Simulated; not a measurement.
End structure of Cu on the 1x1 (100) surface of monoclinic HfO2 (cut with top plane 2 O), one in a 1x1 cell, started at the site 'hollow O-O-O':

Host crystal: monoclinic HfO2, with a band gap (PBE, scalar-relativistic without spin-orbit coupling).

```
CELL_PARAMETERS angstrom
      5.21201     0.00000     0.00000
      0.00000     5.35246     0.00000
      0.00000     0.00000    28.50000
ATOMIC_POSITIONS crystal
  O  0.18629 0.86339 0.33630
  O  0.31371 0.36339 0.33630
  Hf 0.07292 0.16028 0.37287
  Hf 0.42708 0.66028 0.37287
  O  0.73895 0.90072 0.39944
  O  0.76105 0.40072 0.39944
  O  0.24321 0.43921 0.42373
  O  0.25679 0.93921 0.42373
  Hf 0.55357 0.17504 0.45058
  Hf 0.94643 0.67504 0.45058
  O  0.66702 0.50181 0.48738
  O  0.83298 0.00181 0.48738
  O  0.16520 0.67264 0.51245
  O  0.33296 0.17376 0.51256
  Hf 0.05236 0.99931 0.54941
  Hf 0.45075 0.50140 0.54928
  O  0.74270 0.73833 0.57924
  O  0.75619 0.23981 0.57776
  O  0.24538 0.27399 0.59987
  O  0.26165 0.77108 0.59872
  Hf 0.56636 0.01623 0.63201
  Hf 0.94191 0.50674 0.62598
  O  0.71586 0.30633 0.66650
  O  0.83140 0.80824 0.66697
  Cu 0.12491 0.97803 0.69125
```

Set-up: 25 atoms, 9.3 Å thick at the start under the adsorbate (thin: gaps and levels are the slab's own); mesh 4x4x1; 0.01 eV smearing; dipole correction on; 12 atoms held, the rest relaxed; no symmetry held; spin-polarised, ending with about 1.0 μB a cell; orders that need a larger cell were not tried, no spin-orbit, no U, no dispersion correction. At the end the Cu is bonded to one O at 1.91 Å; the nearest Hf is 2.86 Å away. In PBE it is, or lies within 0.03 eV of, the lowest of the starts that converged.

A negative adsorption energy means that the adsorbate is more stable on the surface than in its reference.

Task: Give the change of the step from the bottom to the top vacuum level, against the clean slab at the level PBE.

Result: -0.47 eV

Task: Estimate the gap of the slab on its k-mesh that PBE returns for this input.

Result: 0.46 eV

Task: Give the adsorption energy against an atom of fcc Cu at the level PBE.

Result: 2.05 eV

Task: Give the highest filled level below the top vacuum level at the level PBE.

Result: 4.86 eV
